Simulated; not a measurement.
# CH3 on the 1x1 (111) surface of fcc Au (the real clean face reconstructs), one in a 2x2 cell, started at the site 'bridge Au-Au (span 2.9 Å)'

Method: PBE (plane waves to 420 eV, PAW).

Slab: 20 atoms, 7.2 Å thick at the start under the adsorbate (thin: gaps and levels are the slab's own); k 6x6x1, smearing 0.1 eV, dipole-corrected; 8 atoms held, the rest relaxed; no symmetry held; spin-polarised, no spin-orbit, no U, no dispersion correction. The starting moment vanished. At the end it is bonded to Au. In PBE it is, or lies within 0.03 eV of, the lowest of the starts that converged.

```
Item                                                                                                                                             Result
--------------------------------------------------------------------------------------  ---------------------------------------------------------------
adsorption energy against CH4(g) − ½ H2(g)                                                                                                      1.20 eV
work function of the top face                                                                                                                   4.52 eV
change of the work function                                                                                                                    -0.60 eV
change of the step from the bottom to the top vacuum level, against the clean slab                                                             -0.63 eV
energy released by relaxation                                                                                                                   1.29 eV
height of the binding atom over the mean of the host atoms within 0.3 Å of the top one                                                          2.341 Å
magnetic moment of the cell                                                                                                                     0.00 μB
nearest host atoms of the binding atom                                                                         Au at 2.12 Å, Au at 3.80 Å, Au at 3.80 Å
largest move of a host atom                                                                                                                      0.25 Å
note                                                                                    in the relaxation the adsorbate left its starting site by 1.5 Å
cost                                                                                                              about 2.9 core-hours (a rough figure)
```

A negative adsorption energy means that the adsorbate is more stable on the surface than in its reference.
